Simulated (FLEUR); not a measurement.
Input and output of a self-consistent single point for Pb (Fm-3m, 1 atom in the cell) (FLEUR).

Method: PBE, all-electron FLAPW (FLEUR), scalar-relativistic valence.

The change in words: lattice scaled by 0.98; kpt_div: 8 8 8 → 9 9 9; kpt_gamma: true → false. Reference geometry:
```yaml
crystal:
  lattice:
    - [0.00000, 2.46758, 2.46758]
    - [2.46758, 0.00000, 2.46758]
    - [2.46758, 2.46758, 0.00000]
  atoms:
    - { symbol: Pb, position: [0.00000, 0.00000, 0.00000] }
```

Reference input (self-consistent single point, DFT, PBE, all-electron FLAPW (FLEUR), scalar-relativistic valence): Kmax = 3.8 1/bohr; GmaxXC = 11.4 1/bohr; xcFunctional = pbe; jspins = 1; l_soc = F; mode = hist; fermiSmearingEnergy = 0.00367493 Htr; mesh (inpgen div1-3) = 8 8 8; inpgen gamma flag = true; Gmax = 11.4 1/bohr; numbands = 0; maxIterBroyd = 15. This run's input differs from it in these lines:

```diff
@@ -3,5 +3,5 @@
 &input film=f /
-0.0000000000 2.4675750000 2.4675750000
-2.4675750000 0.0000000000 2.4675750000
-2.4675750000 2.4675750000 0.0000000000
+0.0000000000 2.4182240000 2.4182240000
+2.4182240000 0.0000000000 2.4182240000
+2.4182240000 2.4182240000 -0.0000000000
 1.8897261246
@@ -13,3 +13,3 @@
 &comp jspins=1 /
-&kpt div1=8 div2=8 div3=8 gamma=t /
+&kpt div1=9 div2=9 div3=9 /
 &end /
@@ -42,5 +42,5 @@
          <bravaisMatrix>
-            <row-1>    0.0000000000000000     4.6630409419098449     4.6630409419098449</row-1>
-            <row-2>    4.6630409419098449     0.0000000000000000     4.6630409419098449</row-2>
-            <row-3>    4.6630409419098449     4.6630409419098449     0.0000000000000000</row-3>
+            <row-1>    0.0000000000000000     4.5697810679347102     4.5697810679347102</row-1>
+            <row-2>    4.5697810679347102     0.0000000000000000     4.5697810679347102</row-2>
+            <row-3>    4.5697810679347102     4.5697810679347102     0.0000000000000000</row-3>
          </bravaisMatrix>
```

Output, abridged:

```
 Iteration:     1   Distance:       5.85142721 me/bohr^3
 Iteration:     2   Distance:       5.48020689 me/bohr^3
 Iteration:     3   Distance:       1.16918291 me/bohr^3
 Iteration:     4   Distance:       0.21323101 me/bohr^3
 Iteration:     5   Distance:       0.21481642 me/bohr^3
   [... 3 lines left out ...]
 Iteration:     9   Distance:       0.00044017 me/bohr^3
 Iteration:    10   Distance:       0.00005990 me/bohr^3
 Iteration:    11   Distance:       0.00005998 me/bohr^3
 Iteration:    12   Distance:       0.00000230 me/bohr^3
 Run finished successfully
 Stop message:
   Structural relaxation: Done

[file out, last iteration]
             iter=     13
[...]
          total density-effective poten   -3.7307667860E+04
          total charge density-energy d   -3.9036802769E+02
 Updated energy parameters for spin:           1
[...]
 fermi energy and band-weighting factors:

[...]
FERMIE:
          first approx. to ef    (T=0)  :   0.318997 htr   (energy of the highest occ. eigenvalue)
          number of occ. states  (T=0)  :        240
          first approx. to seigv (T=0)  :  -2.439907 htr
          sum of weights of occ. states :   7.017833
          sum of semicore charge        :   0.000000 e
FERHIS:  Fermi-Energy by histogram:
          bandgap                     :   0.012327 htr
   [... lines left out ...]
          charge neutrality (T=0)     :   0.035665    (zero if the highest occ. eigenvalue is "entirely" occupied)
     EF_NEWTON:  Adjust Fermi-Energy by Newton-Method.
 Direct bandgap for spin            1 :    6.0011097758870036E-002  Htr
   [... lines left out ...]
 ---->    (input%tkb*entropy) TS=              0.0004181202 htr
 ---->    free energy=                    -20928.6636266840 htr
      extrapolation for T->0
 ---->    total electron energy=          -20928.6634176239 htr
 ***** TOTAL FORCES ON ATOMS *****
 TOTAL FORCE FOR ATOM TYPE=  1  X=  0.000   Y=  0.000   Z=  0.000
                       FX_TOT= 0.000000 FY_TOT= 0.000000 FZ_TOT= 0.000000
 Structural relaxation: Done
```

The run converged in 12 iterations. FLEUR gives forces in its relaxation mode, with a further iteration, so its stop message speaks of a relaxation. Against the reference run the free energy goes up by 48.5 meV/atom.

The starting cell has typed, rounded lattice constants, without a prior relaxation at this level. Its lattice was rescaled by up to half a per cent. For this run, on top of that: lattice scaled by 0.98. Spin-orbit coupling is off. Values depend on the basis (sphere radii, cutoffs, local orbitals), which need not be converged. The log's line on a gap gives a spacing of levels on this mesh, which the program prints for metals too.
